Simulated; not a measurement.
These are PBE with D3(BJ) dispersion (plane waves to 420 eV, PAW) values and carry that method's errors.

Electrostatic potential energy of an electron, averaged over planes parallel to the surface, in eV from the Fermi level, for O3 on the 1x1 (001) (indexed on the two-atom tetragonal cell) surface of TiAl (cut with top plane Al), one in a 2x2 cell, started at the site 'bridge Al-Al (span 2.8 Å)':

(z (Å), V (eV)): (5.44, 4.24); (5.73, 4.24); (6.02, 4.23); (6.30, 4.22); (6.59, 4.21); (6.88, 4.18); (7.16, 4.13); (7.45, 4.03); (7.73, 3.84); (8.02, 3.47); (8.31, 2.78); (8.59, 1.51); (8.88, -0.83); (9.17, -4.15); (9.45, -5.75); (9.74, -5.90); (10.03, -5.74); (10.31, -5.08); (10.60, -3.40); (10.89, -4.11); (11.17, -7.76); (11.46, -10.68); (11.74, -11.41); (12.03, -9.77); (12.32, -6.17); (12.60, -2.84); (12.89, -3.16); (13.18, -5.04); (13.46, -5.61); (13.75, -5.64); (14.04, -5.48); (14.32, -4.34); (14.61, -2.86); (14.90, -4.94); (15.18, -8.76); (15.47, -11.15); (15.76, -11.21); (16.04, -8.85); (16.33, -4.67); (16.61, -1.49); (16.90, -1.01); (17.19, -1.85); (17.47, -3.41); (17.76, -5.18); (18.05, -5.79); (18.33, -6.61); (18.62, -6.96); (18.91, -5.87); (19.19, -2.36); (19.48, 1.49); (19.77, 3.66); (20.05, 4.75); (20.34, 5.08); (20.62, 5.21); (20.91, 5.26); (21.20, 5.28); (21.48, 5.29); (21.77, 5.29); (22.06, 5.29); (22.34, 5.29); (22.63, 5.29); (22.92, 5.29); (23.20, 5.29); (23.49, 5.29)

Slab: 23 atoms, 7.9 Å thick at the start under the adsorbate (thin: gaps and levels are the slab's own); k 5x5x1, smearing 0.1 eV, dipole-corrected; 8 atoms held, the rest relaxed; start symmetry kept, larger cells not searched; no spin, no spin-orbit, no U. At the end the O3 has broken up into three separate O atoms, which share eight O–Al bonds with the top Al layer. In D3-corrected PBE it is, or lies within 0.03 eV of, the lowest of the starts that converged.

Question: The surface cell has an area of 31.93 Å². What dipole along the normal does the step between the two vacuum levels imply?

Answer: the top vacuum level lies 1.05 eV above the bottom one; p = −ε₀ A ΔV (ε₀ = 0.005526 e/(V·Å)) gives -0.19 e·Å a cell.
